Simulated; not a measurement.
A junction of AlN and GaN (wurtzite type) with the (11-20) plane, the lattice of GaN, plain interfaces has a valence offset of +0.62 eV and a conduction offset of -1.19 eV (GaN less AlN; cell of 7/7 layers).

Plane-wave PAW runs of the program at 420 eV without spin–orbit coupling: superlattices relaxed at PBE give the line-up of the potential, and HSE06 the edges of the strained bulks, on coarser meshes and at the points of PBE's edges. Conduction edges are the lowest valleys, and lattices are PBE's, which mostly lie over measured ones. Materials are held in the type named, stable or not, and perovskites are cubic and untilted by symmetry.

The pair is picked from cases where an offset moves by 0.05 eV or more; larger jumps than 0.2 eV per 1 % of strain, or 0.6 eV, are left out as doubtful line-ups.

### Question
How do they change on going to the lattice of SiC, all else kept?

### Answer
The valence offset moves by +0.33 eV to +0.95 eV, and the conduction offset moves by -0.15 eV to -1.34 eV.
